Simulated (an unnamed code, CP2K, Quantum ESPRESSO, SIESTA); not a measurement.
# One structure in several programs: Y₂CN₂O₂ (P1, 7 atoms in the cell)

Self-consistent single point, at a second geometry (atoms moved at random). First geometry:

```
CELL_PARAMETERS angstrom
      3.66940     0.00000     0.00000
     -1.83470     3.17779     0.00000
      0.00000     0.00000     8.10351
ATOMIC_POSITIONS crystal
  Y  0.33333 0.66667 0.67752
  Y  0.66667 0.33333 0.32248
  C  0.00000 0.00000 0.00000
  N  0.00000 0.00000 0.15015
  N  0.00000 0.00000 0.84985
  O  0.33333 0.66667 0.39666
  O  0.66667 0.33333 0.60334
```

Second geometry:
```
Y2C(NO)2
1.0
    3.66940     0.00000     0.00000
   -1.83470     3.17779     0.00000
    0.00000     0.00000     8.10351
Y C N O
2 1 2 2
Direct
  0.33635   0.66595   0.68405
  0.68682   0.35105   0.31371
  0.00139   0.00613   0.99497
  0.95889   0.96758   0.15939
  0.99765   0.98588   0.84150
  0.33977   0.67824   0.39826
  0.67914   0.34518   0.60812
```

Shared settings, as the unnamed code writes them: kpoints.mp_grid.grid = 7 7 3; scf.occupations.method = fixed. Potentials and cutoffs stand in the table.

| code | model | ΔF from the first geometry (meV/atom) | pressure (GPa) | largest force (eV/Å) | gap on the mesh (eV) | cutoff |
|---|---|---|---|---|---|---|
| Quantum ESPRESSO | PBEsol, PseudoDojo standard norm-conserving (PBESOL) pseudopotentials | 84.9 | -3.04 | 6.448 | 3.327 | 85 Ry |
| unnamed code | PBEsol, PAW files made with PBE | 86.9 | -3.43 | 6.533 | 3.339 | 420 eV |
| SIESTA | GGA PBEsol, numerical atomic orbitals DZP, PseudoDojo PBEsol standard norm-conserving potentials (rewritten from UPF to PSML) | 53.2 | -1.69 | 5.662 | 3.430 | grid 350 Ry |
| CP2K | PBEsol, GPW, DZVP-MOLOPT-SR-GTH basis, GTH-PBE potentials (GTH_POTENTIALS) | 76.5 | -1.81 | – | 3.289 | grid 500 Ry |

Size of the force on each atom (eV/Å): Sizes of forces hide their directions.

| code | Y1 | Y2 | C3 | N4 | N5 | O6 | O7 |
|---|---|---|---|---|---|---|---|
| Quantum ESPRESSO | 1.698 | 1.782 | 4.188 | 6.448 | 2.477 | 0.182 | 0.376 |
| unnamed code | 1.662 | 1.746 | 4.132 | 6.533 | 2.626 | 0.182 | 0.375 |
| SIESTA | 1.503 | 1.685 | 4.803 | 5.662 | 1.070 | 0.219 | 0.443 |

A dash marks a value that a program does not give, or that is left out as unsure.

Gaps are read on the mesh.

The spread over the programs that give each value: ΔF from the first geometry within 33.7 meV/atom; pressure within 1.74 GPa; largest force within 0.871 eV/Å; gap on the mesh within 0.141 eV.

SIESTA and CP2K use small atom-centred bases, whose incompleteness enters pressures, forces and empty levels differently from a plane-wave cutoff. The unnamed code's pressure is given at a fixed set of plane waves, as the other plane-wave codes print theirs; with its correction for the finite basis it is -3.12 GPa (the shift of 0.31 GPa shows how far the cutoff is from converged). In the pressure, SIESTA (by 1.54) and CP2K (by 1.42) lie more than 1 GPa from the median of the plane-wave programs. In the force vectors, SIESTA (by 1.595) lies more than 0.08 eV/Å from the median of the plane-wave programs.

The starting cell comes from a database of computed structures (which also holds hypothetical and non-ambient phases and stackings), without a prior relaxation at this level. Its lattice was rescaled by a random factor within 2.5 % of one. For this run, on top of that: atoms moved at random.

Keys are those of the unnamed code.
